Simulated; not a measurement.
AlB2-type AlB₂

Method: PBE0 (plane waves, PAW).

Numerical settings: plane-wave cutoff 460 eV, 12×12×8 k mesh (along the axes of the cell as run), Fermi–Dirac smearing 0.05 eV, scalar-relativistic PAW data made under PBE.

Cell: relaxed at this level.

* **equilibrium lattice constant a**: 2.992 Å
* **lattice parameter c**: 3.269 Å

Measured, for comparison: lattice constant a 3.006 Å, lattice parameter c 3.255 Å (300 K, not corrected to a static lattice, Al-deficient sample, Al0.89B2; as tabulated in Loa et al. (2002), arXiv:cond-mat/0206051). Computed (rounded) less measured: lattice constant a -0.5 %, lattice parameter c +0.4 %. A static lattice is as a rule a little smaller and stiffer than an uncorrected measurement, which can account for part of this.

The result took about 16 core-minutes (a rough figure).
